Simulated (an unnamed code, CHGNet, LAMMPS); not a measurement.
# Ladder of methods for the lattice constant a of L1₀ (CuAu-type) CoPt

Reference value: 2.694 Å (measured, temperature not stated, no zero-point or thermal correction, P4/mmm two-atom cell, a_fct/√2; as tabulated in Karoui et al. (2013), arXiv:1204.5845).

| level (code) | value (Å) |
|---|---|
| Lennard-Jones jacobson2022 (LAMMPS) | 2.734 |
| CHGNet 0.3.0 | 2.700 |
| LDA (unnamed code) | … |
| BLYP (unnamed code) | … |
| PBE (unnamed code) | 2.694 |
| PBE-D3(BJ) (unnamed code) | 2.668 |
| PBEsol-D3(BJ) (unnamed code) | … |
| rVV10 (unnamed code) | … |
| r²SCAN-D4 (unnamed code) | 2.669 |
| r²SCAN+rVV10 (unnamed code) | 2.667 |
| HSE06 (unnamed code) | 2.844 |
| r²SCANh (unnamed code) | 2.733 |

Fill in the missing entries.


- LDA (unnamed code), value (Å): 2.638
- BLYP (unnamed code), value (Å): 2.743
- PBEsol-D3(BJ) (unnamed code), value (Å): 2.636
- rVV10 (unnamed code), value (Å): 2.718

Differences against the reference: Lennard-Jones jacobson2022 +1.48 %, CHGNet 0.3.0 +0.22 %, LDA -2.08 %, BLYP +1.82 %, PBE 0.00 %, PBE-D3(BJ) -0.97 %, PBEsol-D3(BJ) -2.15 %, rVV10 +0.89 %, r²SCAN-D4 -0.93 %, r²SCAN+rVV10 -1.00 %, HSE06 +5.57 %, r²SCANh +1.45 %.

Leaving aside Lennard-Jones jacobson2022 (doubt noted below): The reference's temperature isn't stated, so close values are not ranked against it. Off by more than 1.25 %, or 1.75 % on the side where a correction would as a rule narrow the miss (bounds picked here): HSE06 (+5.57 %), PBEsol-D3(BJ) (-2.15 %), LDA (-2.08 %), BLYP (+1.82 %), r²SCANh (+1.45 %). The HSE06 cell also changes shape: c shrinks to 3.521 Å, against 3.728 Å with PBE, while a grows. The r²SCANh cell differs from the r²SCAN-D4 one in the same sense, though less: c is 3.685 Å, against 3.719 Å, while a is larger. Either hybrid run may have settled in an electronic or magnetic state above the ground state, so their differences can't be put down to the functionals alone.

The reference isn't brought to a static lattice, while the calculations are for one, so the differences are not the levels' errors alone. Spin-polarised runs: LDA (parallel moments), BLYP (parallel moments), PBE (parallel moments), PBE-D3(BJ) (parallel moments), PBEsol-D3(BJ) (parallel moments), rVV10 (parallel moments), r²SCAN-D4 (parallel moments), r²SCAN+rVV10 (parallel moments), HSE06 (parallel moments), r²SCANh (parallel moments). Density-functional levels without +SOC have no spin–orbit coupling. Lennard-Jones jacobson2022: the pair parameters belong to the elements and are mixed by rule. Cutoffs and k meshes differ between the levels. The unnamed code's density-functional and Hartree–Fock values are scalar-relativistic unless marked +SOC, with PAW data made under PBE.

Empirical potentials (Lennard-Jones jacobson2022) are fitted to chosen data: where that held the value shown, agreement is built in, and what lay outside the fit can be far off. Machine-learned potentials (CHGNet 0.3.0) are trained on DFT data: a solid inside that data is no test of them.

Differences are worked out from the printed values.
